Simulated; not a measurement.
## Hg (R-3m, No. 166, 1 atoms in the cell): properties by level of theory

```tsv
level (code)	equilibrium lattice constant a (Å)	c axis length (Å)
PBE	4.183	5.863
PBE+SOC	4.224	5.437
PBEsol	3.571	6.507
PBE-D3(BJ)	3.626	6.629
rVV10	4.154	5.819
PBE0	3.662	6.823
```

Caveats: the relaxation could not lower the start's symmetry, so the cell can be a saddle point above a distorted one (PBE, PBE+SOC, PBEsol, PBE-D3(BJ), rVV10, PBE0). The program's density-functional and Hartree–Fock values are scalar-relativistic unless marked +SOC, with PAW data made under PBE.

a and c are for the hexagonal cell of three atoms. The start was α-Hg. Under PBE, PBE+SOC and rVV10 the cell relaxed to a different shape, much of the way towards simple cubic, while the other levels kept a shape with c well above a. The jumps in a and c between these two sets are thus a change of structure, not a plain stretch of the bonds. No search for other minima was made, so a level may have a lower one at another shape. PBE0 ran on a coarser k-mesh (10×10×10) than the rest (20×20×20).

Static lattice: no zero-point or thermal effects.

The program is a first-principles code.
